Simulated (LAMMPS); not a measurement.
Dislocations in Si (diamond structure), in cylinders with a held elastic rim. Core energies are taken at a radius of one Burgers vector, K is the elastic energy factor, and the start split is in glide steps. A dash under critical stress means that no motion was found up to 9.4 GPa, the highest stress held.

All values are model results, not measurements: classical force field (static), pair style meam, file library.meam (library.meam-Si), run in LAMMPS.

```csv
dislocation,core energy,K,critical stress
"1/2<110> 60° mixed, start split 0, period 3.8 Å, shaken",0.59 eV/Å,76.1 GPa,between 7520 and 8420 MPa
"1/2<110> 60° mixed, start split 4, period 3.8 Å",0.79 eV/Å,76.1 GPa,-
"1/2<110> screw, start split 0, period 3.8 Å, shaken",0.64 eV/Å,59.7 GPa,between 4270 and 4780 MPa
"1/2<110> screw, start split 4, period 3.8 Å",1.13 eV/Å,59.7 GPa,-
```

Caution: a held rim pushes back on a moving core: stresses under about 20 MPa are upper bounds.

Caution: the potential MEAM library.meam-Si is a first-neighbour MEAM set with a 4 Å cutoff, used here without a parameter file and away from the static properties it was fitted to.

Caution: potentials that reach first neighbours alone give the stacking fault next to no energy, so partial spacings and core energies hang on the start.

Caution: a line period of one Burgers vector keeps the cores from the reconstructions that double the period.
